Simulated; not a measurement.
The starting structures come from a database of crystals and need not be the phases stable at ambient conditions.

# Evanescent states of LiBi(PdO2)2 (P4/nmm, not sure to be the ambient phase, 16 atoms a cell, 13.6 Å³ an atom, -6 GPa at this level) along the normal of (110)

These are r2SCAN (plane waves, PAW) values and carry that method's errors.

No gap correction and no spin-orbit coupling.

Energies count from the valence-band top; κ is the least over a 8×4 mesh across the current.

| E (eV) | κ (1/Å) | where |
|---|---|---|
| 0.03 | 0.087 | off Γ |
| 0.07 | 0.146 | off Γ |
| 0.12 | 0.183 | off Γ |
| 0.17 | … | off Γ |
| 0.23 | … | off Γ |
| 0.28 | … | off Γ |
| 0.33 | … | off Γ |
| 0.38 | … | off Γ |
| 0.42 | … | off Γ |
| 0.47 | … | off Γ |
| 0.53 | 0.108 | off Γ |
| 0.57 | 0.087 | off Γ |
| 0.62 | 0.058 | off Γ |

Problem. Some entries are withheld; supply them.

Solution. 
- 0.17, κ (1/Å): 0.178
- 0.23, κ (1/Å): 0.173
- 0.28, κ (1/Å): 0.166
- 0.33, κ (1/Å): 0.158
- 0.38, κ (1/Å): 0.148
- 0.42, κ (1/Å): 0.137
- 0.47, κ (1/Å): 0.124
